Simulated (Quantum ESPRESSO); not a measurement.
# Short convergence ladders for Ta2Si (tetragonal CuAl2 type with one atom displaced, 6 atoms in the cell)

```
CELL_PARAMETERS angstrom
     -3.07850     3.07850     2.51607
      3.07850    -3.07850     2.51607
      3.07850     3.07850    -2.51607
ATOMIC_POSITIONS crystal
  Ta 0.66359 0.83641 0.50000
  Ta 0.33641 0.16359 0.50000
  Ta 0.84215 0.34215 0.18430
  Ta 0.16359 0.66359 0.82718
  Si 0.25000 0.25000 0.00000
  Si 0.75000 0.75000 0.00000
```

Base method: LDA (PZ), GBRV 1.5 ultrasoft (LDA) pseudopotentials (plane waves; Quantum ESPRESSO).

Base settings: ecutwfc = 40 Ry; ecutrho = 320 Ry; occupations = smearing; smearing = gaussian; degauss = 0.0073499 Ry; potentials = {Ta: ta_lda_v1.uspp.F.UPF, Si: si_lda_v1.uspp.F.UPF}; K_POINTS = automatic 4 4 4 0 0 0; conv_thr = 1e-10 Ry; mixing_beta = 0.7.

The count of work is k-points × plane waves × bands × iterations; it is no time. 

**The k-point mesh**

The second cell is the first with its lattice scaled by 0.98.

Only quantities that move along the ladder and can be compared are tabulated.

| K_POINTS | free energy less the last step's (meV/atom) | energy of the compressed cell less the first (meV/atom) | pressure (GPa) | largest difference of a force vector from the last step's (eV/Å) | count of work / last |
|---|---|---|---|---|---|
| automatic 2 2 2 0 0 0 | 6.71 | 17.34 | -5.83 | 0.411 | 0.057 |
| automatic 4 4 4 0 0 0 | 0.39 | 7.97 | -7.05 | 0.019 | 0.21 |
| automatic 5 5 5 0 0 0 | -2.77 | 6.74 | -7.34 | 0.026 | 0.31 |
| automatic 6 6 6 0 0 0 | -1.55 | 7.61 | -7.24 | 0.026 | 0.52 |
| automatic 8 8 8 0 0 0 | 0.00 | 7.16 | -7.29 | 0.000 | 1.0 |

Coarsest K_POINTS that holds the forces within 0.01 eV/Å: not settled: the last two steps still differ by 0.026 eV/Å, over half the tolerance, so the ladder does not show it.

Coarsest K_POINTS that holds the energy of the compressed cell less the first within 1 meV/atom of the last step, with all finer ones: automatic 4 4 4 0 0 0, at 0.21 of the last step's count of work; the step before is off by 10 meV/atom.

State of the free energy at the end of the ladder: still drifting one way, by 2.8 meV/atom over the last two steps, so the last step is no safe reference.

**The k-point mesh at a smearing width of 0.02 eV**

In this ladder: degauss = 0.00147 Ry.

Only quantities that move along the ladder and can be compared are tabulated.

| K_POINTS | free energy less the last step's (meV/atom) | pressure (GPa) | largest difference of a force vector from the last step's (eV/Å) | count of work / last |
|---|---|---|---|---|
| automatic 3 3 3 0 0 0 | 8.90 | -7.15 | 0.987 | 0.074 |
| automatic 5 5 5 0 0 0 | -1.60 | -7.30 | 0.076 | 0.23 |
| automatic 8 8 8 0 0 0 | 1.24 | -7.34 | 0.084 | 0.82 |
| automatic 9 9 9 0 0 0 | 0.00 | -7.30 | 0.000 | 1.0 |

Coarsest K_POINTS that holds the free energy within 5 meV/atom of the last step, with all finer ones: automatic 5 5 5 0 0 0, at 0.23 of the last step's count of work; the step before is off by 8.9 meV/atom.

Coarsest K_POINTS that holds the pressure within 0.1 GPa of the last step, with all finer ones: automatic 5 5 5 0 0 0, at 0.23 of the last step's count of work; the step before is off by 0.15 GPa.

Coarsest K_POINTS that holds the forces within 0.02 eV/Å: not settled: the last two steps still differ by 0.084 eV/Å, over half the tolerance, so the ladder does not show it.

**The SCF threshold**

The mesh stays at the base's, so the ladder's end is converged at best in this setting alone.

Only quantities that move along the ladder and can be compared are tabulated.

| conv_thr | free energy less the last step's (meV/atom) | largest difference of a force vector from the last step's (eV/Å) | count of work / last |
|---|---|---|---|
| 0.0073 Ry | 5.54 | 0.085 | 0.29 |
| 7.3e-05 Ry | 0.04 | 0.031 | 0.50 |
| 1e-10 Ry | 0.00 | 0.000 | 0.93 |
| 7.3e-14 Ry | 0.00 | 0.000 | 1.0 |

Coarsest conv_thr that holds the free energy within 1 meV/atom of the last step, with all finer ones: 7.3e-05 Ry; the step before is off by 5.5 meV/atom.

Coarsest conv_thr that holds the forces within 0.01 eV/Å of the last step, with all finer ones: 1e-10 Ry; the step before is off by 0.031 eV/Å.

On the base run: the starting cell comes from a database of computed structures (which also holds hypothetical and non-ambient phases and stackings), without a prior relaxation at this level. Its lattice was rescaled by up to half a per cent. One Ta atom was moved a little off its site on purpose, which lowers the symmetry from I4/mcm to Fmm2. Spin polarisation is off. In the base run, with a pressure of about -7 GPa the cell is away from its equilibrium volume at this level.
